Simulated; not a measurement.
# Ti, response to strain

Start from Ti in the hcp (Mg type) structure (space group P6_3/mmc, No. 194; relaxed with 0.1 eV smearing).

```yaml
crystal:
  lattice:
    - [2.93978, 0.00000, 0.00000]
    - [-1.46989, 2.54592, 0.00000]
    - [0.00000, 0.00000, 4.65400]
  atoms:
    - { symbol: Ti, position: [0.66667, 0.33333, 0.75000] }
    - { symbol: Ti, position: [0.33333, 0.66667, 0.25000] }
```

Cartesian axes are those of the cell as printed.

Strains are applied to the cell and any free atomic positions relax.

The values are results of Kohn–Sham DFT with the PBE functional, run with PAW and 420 eV plane waves, no spin-orbit coupling, not measurements.

Notes on the quantities. energy relative to the base: free energy F.

```json
[
 {"variant": "base", "energy relative to the base": "0 meV/atom", "shortest interatomic distance": "2.880 Å"},
 {"variant": "tensor shear ε_xz = +1.14 %", "energy relative to the base": "+1.1 meV/atom", "shortest interatomic distance": "2.853 Å"},
 {"variant": "tensor shear ε_xz = +0.86 %", "energy relative to the base": "___", "shortest interatomic distance": "___"},
 {"variant": "tensor shear ε_xz = +0.29 %", "energy relative to the base": "+0.1 meV/atom", "shortest interatomic distance": "2.873 Å"},
 {"variant": "tensor shear ε_xz = +1.71 %", "energy relative to the base": "+2.5 meV/atom", "shortest interatomic distance": "2.840 Å"},
 {"variant": "tensor shear ε_xz = +2.00 %", "energy relative to the base": "+3.4 meV/atom", "shortest interatomic distance": "2.833 Å"},
 {"variant": "tensor shear ε_xz = +1.43 %", "energy relative to the base": "+1.8 meV/atom", "shortest interatomic distance": "2.846 Å"},
 {"variant": "tensor shear ε_xz = +0.57 %", "energy relative to the base": "+0.3 meV/atom", "shortest interatomic distance": "2.867 Å"}
]
```

### Question
Some entries are withheld; estimate them.

### Answer

- tensor shear ε_xz = +0.86 %, energy relative to the base: +0.6 meV/atom
- tensor shear ε_xz = +0.86 %, shortest interatomic distance: 2.860 Å

Stability against distortions was not tested. The final runs are not spin-polarised.
